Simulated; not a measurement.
# GaAsO4 (P3₁21, No. 152)

All values below come from PBE0 (PAW).

Numerical settings: plane-wave cutoff 460 eV, 6×6×2 k mesh (along the axes of the cell as run), Fermi–Dirac smearing 0.01 eV, scalar-relativistic PAW data made under PBE.

Cell (relaxed at this level):

Space group P3₁21 (No. 152); a = b = 5.0843 Å, c = 11.4917 Å, α = β = 90.00°, γ = 120.00°

```csv
atom,site,symmetry,x,y,z
Ga,3a,.2.,0.5440,0.5440,0.0000
As,3b,.2.,0.5448,0.5448,0.5000
O,6c,1,0.0930,0.6910,0.2809
O,6c,1,0.2869,0.4035,0.1254
```

```yaml
band_gap: 6.20 eV (on the SCF k mesh) (indirect)
smallest_direct_gap_on_the_k_points_sampled: 6.29 eV
```

Note: the relaxation could not lower the start's symmetry, so the cell can be a saddle point above a distorted one.

Spin–orbit coupling is not included.

Computed values are for the static lattice.

Cost on a shared machine: very roughly 2.8 core-hours.

The program is a first-principles code.
